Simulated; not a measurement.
Input for (CaO)15/(ZrC)3 rock salt (001) superlattice on ZrC:

Input:
```yaml
crystal:
  lattice:
    - [3.329924504, 0.0, 0.0]
    - [0.0, 3.329924504, 0.0]
    - [0.0, 0.0, 44.024845842]
  atoms:
    - { symbol: Ca, position: [0.0, 0.0, 0.0] }
    - { symbol: O, position: [0.5, 0.5, 0.0] }
    - { symbol: Ca, position: [0.5, 0.5, 0.0559737] }
    - { symbol: O, position: [0.0, 0.0, 0.0559737] }
    - { symbol: Ca, position: [0.0, 0.0, 0.1119473] }
    - { symbol: O, position: [0.5, 0.5, 0.1119473] }
    - { symbol: Ca, position: [0.5, 0.5, 0.167921] }
    - { symbol: O, position: [0.0, 0.0, 0.167921] }
    - { symbol: Ca, position: [0.0, 0.0, 0.2238947] }
    - { symbol: O, position: [0.5, 0.5, 0.2238947] }
    - { symbol: Ca, position: [0.5, 0.5, 0.2798683] }
    - { symbol: O, position: [0.0, 0.0, 0.2798683] }
    - { symbol: Ca, position: [0.0, 0.0, 0.335842] }
    - { symbol: O, position: [0.5, 0.5, 0.335842] }
    - { symbol: Ca, position: [0.5, 0.5, 0.3918157] }
    - { symbol: O, position: [0.0, 0.0, 0.3918157] }
    - { symbol: Ca, position: [0.0, 0.0, 0.4477893] }
    - { symbol: O, position: [0.5, 0.5, 0.4477893] }
    - { symbol: Ca, position: [0.5, 0.5, 0.503763] }
    - { symbol: O, position: [0.0, 0.0, 0.503763] }
    - { symbol: Ca, position: [0.0, 0.0, 0.5597366] }
    - { symbol: O, position: [0.5, 0.5, 0.5597366] }
    - { symbol: Ca, position: [0.5, 0.5, 0.6157103] }
    - { symbol: O, position: [0.0, 0.0, 0.6157103] }
    - { symbol: Ca, position: [0.0, 0.0, 0.671684] }
    - { symbol: O, position: [0.5, 0.5, 0.671684] }
    - { symbol: Ca, position: [0.5, 0.5, 0.7276576] }
    - { symbol: O, position: [0.0, 0.0, 0.7276576] }
    - { symbol: Ca, position: [0.0, 0.0, 0.7836313] }
    - { symbol: O, position: [0.5, 0.5, 0.7836313] }
    - { symbol: Zr, position: [0.5, 0.5, 0.8383506] }
    - { symbol: C, position: [0.0, 0.0, 0.8383506] }
    - { symbol: Zr, position: [0.0, 0.0, 0.8918157] }
    - { symbol: C, position: [0.5, 0.5, 0.8918157] }
    - { symbol: Zr, position: [0.5, 0.5, 0.9452807] }
    - { symbol: C, position: [0.0, 0.0, 0.9452807] }
basis:
  ecutwfc: 420
  ecutrho_ratio: 4
  xc_grid: 2
kpoints:
  mp_grid: { grid: [11, 11, 1] }
hamiltonian:
  xc: pbe
  dispersion: none
  pseudopotentials: { kind: paw }
scf:
  n_extra_bands: 39
  occupations: { method: fermi_dirac, width: 0.05 }
output:
  forces: true
  stress: true
relax:
  f_tol: 0.02
  max_steps: 60
  cell: { fix: [a, b, angles], stress_tol: 0.08 }
```

The numbers are results of PBE (plane waves to 420 eV, PAW), not measurements. No spin–orbit coupling. Its k-point mesh 11×11×1, Fermi–Dirac width 0.05 eV.

### Question
What does the end of the output print (band table and long remarks left out, numbers rounded to eight decimals)?

### Answer
```
SCF converged after 21 iterations
Free energy (F): -49123.945010 eV
Harris-Foulkes:  -49123.945010 eV  (|F-HF|=7.06e-10)
Internal energy: -49123.936710 eV  (E = F + TS)
E sigma→0 (E₀):  -49123.940860 eV
Entropy (-TS):   -0.008300 eV (-0.231 meV/atom)
Fermi energy:    10.849488 eV
--- Per-component energies (eV) ---
  E_band       = -1621.837452
  E_kinetic    = 8120.218588
  E_local      = -15141.888864  (includes V_loc(G=0)·N_el)
  E_nonlocal   = 1987.312953
  E_hartree    = 4978.943698
  E_xc         = -3835.966549
  E_vxc        = -4786.829681  (∫ρ·V_xc dr)
  E_paw        = -24401.901981  (= ΣΔE_a)
  E_vpaw       = -1758.573944  (= ΣTr[D̂ρ^β])
  E_aug_tail   = 0.036308  (compensation charges beyond the density's cutoff)
  E_ewald      = -20830.690861
  E_smearing   = -0.008300  (= −TS)
  E_closure    = 0.000000  (closes the sum)
  Σ components = -49123.945010   (vs F -49123.945010, Δ=0.00e0)
--- Forces (eV/Å), atoms counted from 1 ---
  atom   1  Ca     0.00000000     0.00000000    -0.00011406
  atom   2  O      0.00000000     0.00000000    -0.00176853
  atom   3  Ca     0.00000000     0.00000000     0.00293989
  atom   4  O      0.00000000     0.00000000     0.00105550
  atom   5  Ca     0.00000000     0.00000000     0.00111535
  atom   6  O      0.00000000     0.00000000     0.00123762
  atom   7  Ca     0.00000000     0.00000000     0.00073845
  atom   8  O      0.00000000     0.00000000     0.00099163
  atom   9  Ca     0.00000000     0.00000000     0.00089150
  atom  10  O      0.00000000     0.00000000     0.00090459
  atom  11  Ca     0.00000000     0.00000000     0.00060215
  atom  12  O      0.00000000     0.00000000     0.00069878
  atom  13  Ca     0.00000000     0.00000000     0.00029084
  atom  14  O      0.00000000     0.00000000     0.00038129
  atom  15  Ca     0.00000000    0.00000000     0.00000000
  atom  16  O      0.00000000     0.00000000     0.00000000
  atom  17  Ca     0.00000000     0.00000000    -0.00029084
  atom  18  O      0.00000000     0.00000000    -0.00038129
  atom  19  Ca     0.00000000     0.00000000    -0.00060215
  atom  20  O     0.00000000     0.00000000    -0.00069878
  atom  21  Ca     0.00000000     0.00000000    -0.00089150
  atom  22  O      0.00000000     0.00000000    -0.00090459
  atom  23  Ca     0.00000000     0.00000000    -0.00073845
  atom  24  O      0.00000000     0.00000000    -0.00099163
  atom  25  Ca     0.00000000     0.00000000    -0.00111535
  atom  26  O      0.00000000     0.00000000    -0.00123762
  atom  27  Ca     0.00000000     0.00000000    -0.00293989
  atom  28  O      0.00000000     0.00000000    -0.00105550
  atom  29  Ca     0.00000000     0.00000000     0.00011406
  atom  30  O      0.00000000     0.00000000     0.00176853
  atom  31  Zr     0.00000000     0.00000000     0.00487940
  atom  32  C      0.00000000     0.00000000    -0.00100296
  atom  33  Zr    0.00000000     0.00000000     0.00000000
  atom  34  C      0.00000000     0.00000000     0.00000000
  atom  35  Zr     0.00000000     0.00000000    -0.00487940
  atom  36  C      0.00000000     0.00000000     0.00100296
  max |Σ_I F_I| component: 8.67e-19 eV/Å
--- Stress (GPa, compression-positive) ---
        5.161931       0.000000       0.000000
        0.000000       5.161931       0.000000
        0.000000       0.000000      -0.012313
  P = ⅓ Tr σ = 3.4372 GPa (34.372 kbar)
--- Relaxed structure (5 steps of the walk, 4 accepted, 1 SCFs on fresh bases) ---
  F+E_penalty+E_count = -49123.94500955 eV   max|allowed force component| = 4.879e-3 eV/Å   (the final SCF, on the basis selected at the relaxed cell)
  cell:  # Å, volume = 487.9026 Å³
    - [3.32992450, 0.0, 0.0]
    - [0.0, 3.32992450, 0.0]
    - [0.0, 0.0, 44.00118539]
  atoms:
    - { symbol: Ca, position: [0.0, 0.0, 0.00167020] }
    - { symbol: O, position: [0.5, 0.5, 0.00049763] }
    - { symbol: Ca, position: [0.5, 0.5, 0.05729539] }
    - { symbol: O, position: [0.0, 0.0, 0.05756060] }
    - { symbol: Ca, position: [0.0, 0.0, 0.11305457] }
    - { symbol: O, position: [0.5, 0.5, 0.11299358] }
    - { symbol: Ca, position: [0.5, 0.5, 0.16878559] }
    - { symbol: O, position: [0.0, 0.0, 0.16879815] }
    - { symbol: Ca, position: [0.0, 0.0, 0.22453489] }
    - { symbol: O, position: [0.5, 0.5, 0.22453150] }
    - { symbol: Ca, position: [0.5, 0.5, 0.28029003] }
    - { symbol: O, position: [0.0, 0.0, 0.28029020] }
    - { symbol: Ca, position: [0.0, 0.0, 0.33605143] }
    - { symbol: O, position: [0.5, 0.5, 0.33605102] }
    - { symbol: Ca, position: [0.5, 0.5, 0.39181566] }
    - { symbol: O, position: [0.0, 0.0, 0.39181566] }
    - { symbol: Ca, position: [0.0, 0.0, 0.44757988] }
    - { symbol: O, position: [0.5, 0.5, 0.44758029] }
    - { symbol: Ca, position: [0.5, 0.5, 0.50334128] }
    - { symbol: O, position: [0.0, 0.0, 0.50334111] }
    - { symbol: Ca, position: [0.0, 0.0, 0.55909642] }
    - { symbol: O, position: [0.5, 0.5, 0.55909981] }
    - { symbol: Ca, position: [0.5, 0.5, 0.61484572] }
    - { symbol: O, position: [0.0, 0.0, 0.61483317] }
    - { symbol: Ca, position: [0.0, 0.0, 0.67057674] }
    - { symbol: O, position: [0.5, 0.5, 0.67063773] }
    - { symbol: Ca, position: [0.5, 0.5, 0.72633592] }
    - { symbol: O, position: [0.0, 0.0, 0.72607072] }
    - { symbol: Ca, position: [0.0, 0.0, 0.78196112] }
    - { symbol: O, position: [0.5, 0.5, 0.78313368] }
    - { symbol: Zr, position: [0.5, 0.5, 0.83869544] }
    - { symbol: C, position: [0.0, 0.0, 0.83873310] }
    - { symbol: Zr, position: [0.0, 0.0, 0.89181566] }
    - { symbol: C, position: [0.5, 0.5, 0.89181566] }
    - { symbol: Zr, position: [0.5, 0.5, 0.94493587] }
    - { symbol: C, position: [0.0, 0.0, 0.94489821] }
```

Cost: about 30 core-minutes (a rough figure).
